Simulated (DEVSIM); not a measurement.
Device: TiN/SiO2/n-GaAs capacitor, at 250 K.

```
layer (left to right)  material  thickness (nm)  Nd (cm⁻³)
---------------------  --------  --------------  ---------
1                          SiO2            1.90          -
2                          GaAs           19000     1.2e15
```

Metal gate on the left, work function 4.7 eV. Fixed charge at the semiconductor interface 1.3e11 cm⁻² (in units of +e); no interface traps.

The device is made up for the run: typed textbook-type constants, with dimensions and the other settings drawn at random. Values at 300 K; Nc and Nv go as T^1.5, mobilities as T to minus their exponent, the gap by Varshni's rule with the affinity fixed.

```
parameter         SiO2      GaAs
----------------  ----  --------
gap (eV)             9     1.424
affinity (eV)      0.9      4.07
permittivity       3.9      12.9
Nc (cm⁻³)            -    4.7e17
Nv (cm⁻³)            -      9e18
Varshni α (eV/K)     -  0.000541
Varshni β (K)        -       204
```

Simulated with DEVSIM: 1D Poisson equation in equilibrium, Boltzmann statistics, complete ionisation; no quantum confinement or tunnelling. Metal contacts follow the ideal Schottky-Mott rule: no Fermi-level pinning, no interface dipoles.

The temperature was swept, all else fixed.

| temperature (K) | flat-band voltage (V) | minimum of the low-frequency capacitance (μF/cm²) | threshold voltage (band bending 2φF) (V) |
|---|---|---|---|
| 250 | 0.50 | 0.0106 | -0.65 |
| 300 | 0.46 | 0.0112 | -0.59 |
| 350 | 0.43 | 0.0119 | -0.52 |
| 400 | 0.40 | 0.0131 | -0.45 |
| 450 | 0.36 | 0.0146 | -0.37 |
| 500 | 0.33 | 0.0164 | -0.30 |

From the first row to the last the flat-band voltage goes from 0.50 to 0.33. From the first row to the last the minimum of the low-frequency capacitance goes from 0.0106 to 0.0164.
